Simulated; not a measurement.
```yaml
crystal:
  lattice:
    - [0.01186, 4.18822, 4.17438]
    - [4.18822, 0.01186, 4.17438]
    - [4.20008, 4.20008, 0.00000]
  atoms:
    - { symbol: V, position: [0.00000, 0.00000, 0.00000] }
    - { symbol: V, position: [0.00000, 0.00000, 0.50000] }
    - { symbol: W, position: [0.00000, 0.50000, 0.00000] }
    - { symbol: V, position: [0.00000, 0.50000, 0.50000] }
    - { symbol: W, position: [0.50000, 0.00000, 0.00000] }
    - { symbol: V, position: [0.50000, 0.00000, 0.50000] }
    - { symbol: V, position: [0.50000, 0.50000, 0.00000] }
    - { symbol: V, position: [0.50000, 0.50000, 0.50000] }
    - { symbol: N, position: [0.25000, 0.25000, 0.25849] }
    - { symbol: N, position: [0.25000, 0.25000, 0.74151] }
    - { symbol: N, position: [0.24633, 0.74633, 0.25367] }
    - { symbol: N, position: [0.25367, 0.75367, 0.74633] }
    - { symbol: N, position: [0.74633, 0.24633, 0.25367] }
    - { symbol: N, position: [0.75367, 0.25367, 0.74633] }
    - { symbol: N, position: [0.75000, 0.75000, 0.25849] }
    - { symbol: N, position: [0.75000, 0.75000, 0.74151] }
```

The mixing enthalpy is taken against the end members in the rock salt type (which need not be the stable form of WN), relaxed in the same cell and mesh, with VN and WN held in the symmetric form, which may not be a minimum.

The numbers are results of PBE (plane waves to 420 eV, PAW), not measurements. No spin–orbit coupling; the runs are not spin-polarised; with elements this heavy it can move edges by tenths of an eV. Its k-point mesh 5×5×5, Fermi–Dirac width 0.05 eV.

**Question.** Give the composition and order of this alloy cell, and its volume, bond lengths and mixing enthalpy.

**Answer.** A 16-atom cell of (V,W)N started in the rock salt structure, site fractions V 0.750, W 0.250, short-range order -0.11 in the first shell of the mixed sites (0 is random, a negative value favours unlike neighbours), space group Cmmm at the end, an ordered arrangement that its symmetry holds.
- volume per atom: 9.15 Å³
- N–V bonds: 2.081 Å on average, from 2.057 to 2.094 (36)
- N–W bonds: 2.126 Å on average, from 2.118 to 2.130 (12)
- mixing enthalpy per site of the mixed sublattice: -62 meV
- departure of the mean lattice parameter from Vegard's line: +0.2 %
